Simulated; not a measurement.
Start of a relaxation of fluorite-type NiSi2 (0 0 1) on cubic SrTiO3 (0 0 1) (film strained to the substrate, started from cuts of the bulks and a machine-learned relaxation; slabs Sr3Ti4O11 and Ni4Si8, which can lie off the formulas), prepared with a machine-learned potential:

```yaml
crystal:
  lattice:
    - [3.93679, 0.00000, 0.00640]
    - [0.00000, 3.93679, 0.00991]
    - [1.35526, 2.03496, 26.22825]
  atoms:
    - { symbol: Sr, position: [0.94663, 0.96269, 0.12054] }
    - { symbol: Ti, position: [0.46068, 0.50618, 0.05139] }
    - { symbol: O, position: [0.99817, 0.47181, 0.04980] }
    - { symbol: O, position: [0.49856, 0.97281, 0.05060] }
    - { symbol: O, position: [0.46327, 0.43939, 0.12361] }
    - { symbol: Sr, position: [0.90792, 0.87195, 0.27420] }
    - { symbol: Ti, position: [0.42603, 0.41511, 0.19940] }
    - { symbol: O, position: [0.93577, 0.39538, 0.19904] }
    - { symbol: O, position: [0.43685, 0.89721, 0.19907] }
    - { symbol: O, position: [0.40551, 0.35744, 0.27427] }
    - { symbol: Sr, position: [0.85489, 0.79333, 0.42820] }
    - { symbol: Ti, position: [0.38877, 0.33588, 0.34907] }
    - { symbol: O, position: [0.87601, 0.31417, 0.34940] }
    - { symbol: O, position: [0.37453, 0.81567, 0.34958] }
    - { symbol: O, position: [0.35167, 0.27479, 0.42481] }
    - { symbol: Ti, position: [0.32186, 0.26523, 0.49722] }
    - { symbol: O, position: [0.82966, 0.22753, 0.49715] }
    - { symbol: O, position: [0.32825, 0.72809, 0.49828] }
    - { symbol: Ni, position: [0.51251, 0.95929, 0.74725] }
    - { symbol: Ni, position: [0.08698, 0.51626, 0.65192] }
    - { symbol: Ni, position: [0.43907, 0.84105, 0.93305] }
    - { symbol: Ni, position: [0.97186, 0.40951, 0.83969] }
    - { symbol: Si, position: [0.02570, 0.98721, 0.69819] }
    - { symbol: Si, position: [0.54248, 0.48316, 0.70005] }
    - { symbol: Si, position: [0.58576, 0.55045, 0.60494] }
    - { symbol: Si, position: [0.94290, 0.05122, 0.60230] }
    - { symbol: Si, position: [0.95340, 0.87807, 0.89425] }
    - { symbol: Si, position: [0.45525, 0.36418, 0.89412] }
    - { symbol: Si, position: [0.48657, 0.43468, 0.79664] }
    - { symbol: Si, position: [0.99430, 0.93298, 0.79652] }
```

All values below come from PBE (plane waves to 420 eV, PAW). Spin–orbit coupling is left out; the runs are not spin-polarised. Its k-point mesh 8×8×1, Fermi–Dirac width 0.05 eV.

Held fixed: cell quantities a, b, gamma; free forces relaxed under 0.04 eV/Å.

**Question.** What does it relax into, and how much energy is released?

**Answer.** The energy falls by 2.352 eV, and the end has space group P1.

```yaml
crystal:
  lattice:
    - [3.93544, 0.00012, -0.10353]
    - [-0.00014, 3.93681, -0.00117]
    - [0.62490, 1.96487, 24.73142]
  atoms:
    - { symbol: Sr, position: [0.92370, 0.88058, 0.10793] }
    - { symbol: Ti, position: [0.40500, 0.41681, 0.03238] }
    - { symbol: O, position: [0.94868, 0.41432, 0.03711] }
    - { symbol: O, position: [0.44769, 0.91546, 0.03422] }
    - { symbol: O, position: [0.44578, 0.37448, 0.11352] }
    - { symbol: Sr, position: [0.93632, 0.79999, 0.26886] }
    - { symbol: Ti, position: [0.42731, 0.34205, 0.18973] }
    - { symbol: O, position: [0.94764, 0.33186, 0.19405] }
    - { symbol: O, position: [0.44860, 0.83266, 0.19365] }
    - { symbol: O, position: [0.44619, 0.29418, 0.27400] }
    - { symbol: Sr, position: [0.94303, 0.72111, 0.42683] }
    - { symbol: Ti, position: [0.44009, 0.25988, 0.35004] }
    - { symbol: O, position: [0.94582, 0.25539, 0.35425] }
    - { symbol: O, position: [0.44571, 0.75513, 0.35433] }
    - { symbol: O, position: [0.44594, 0.21581, 0.43460] }
    - { symbol: Ti, position: [0.44596, 0.17771, 0.51222] }
    - { symbol: O, position: [0.94575, 0.17683, 0.51417] }
    - { symbol: O, position: [0.44569, 0.67651, 0.51472] }
    - { symbol: Ni, position: [0.44707, 0.05896, 0.74964] }
    - { symbol: Ni, position: [0.94663, 0.61538, 0.63726] }
    - { symbol: Ni, position: [0.44841, 0.95540, 0.95641] }
    - { symbol: Ni, position: [0.94767, 0.50682, 0.85367] }
    - { symbol: Si, position: [0.94688, 0.08637, 0.69530] }
    - { symbol: Si, position: [0.44698, 0.58598, 0.69547] }
    - { symbol: Si, position: [0.44612, 0.64048, 0.58761] }
    - { symbol: Si, position: [0.94582, 0.14035, 0.58724] }
    - { symbol: Si, position: [0.94825, 0.97973, 0.90829] }
    - { symbol: Si, position: [0.44844, 0.47811, 0.91095] }
    - { symbol: Si, position: [0.44738, 0.53224, 0.80328] }
    - { symbol: Si, position: [0.94727, 0.03215, 0.80283] }
```
